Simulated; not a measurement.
Given:

A slab with vacuum along the third vector:

```
CELL_PARAMETERS angstrom
      3.40082     0.00000     0.00000
      0.00000     3.40082     0.00000
      0.00000     0.00000    28.50000
ATOMIC_POSITIONS crystal
  B  0.50000 0.50000 0.29373
  As 0.50000 0.00000 0.33027
  B  0.00000 0.00000 0.37384
  As 0.00000 0.50000 0.41563
  B  0.50000 0.50000 0.45790
  As 0.50000 0.00000 0.50000
  B  0.00000 0.00000 0.54211
  As 0.00000 0.50000 0.58437
  B  0.50000 0.50000 0.62616
  As 0.50000 0.00000 0.66973
  B  0.00000 0.00000 0.70627
```

Set-up: 11 atoms, As5B6, 12.0 Å thick at the start; mesh 8x8x1; 0.025 eV smearing; dipole correction on; all atoms relaxed; symmetry of the start imposed; spin-polarised from one start with parallel moments (other orders not tried), ending with about 2.3 μB a cell, a value that depends on the mesh; orders that need a larger cell were not tried, no spin-orbit, no U. The slab shows no gap on its mesh.

### Question
Estimate the ionisation potential (bulk valence edge below the top vacuum level) that PBE run with an electronic-structure code returns for this input.

### Answer
5.65 eV

### Question
What work function of the top face does PBE give?

### Answer
5.21 eV
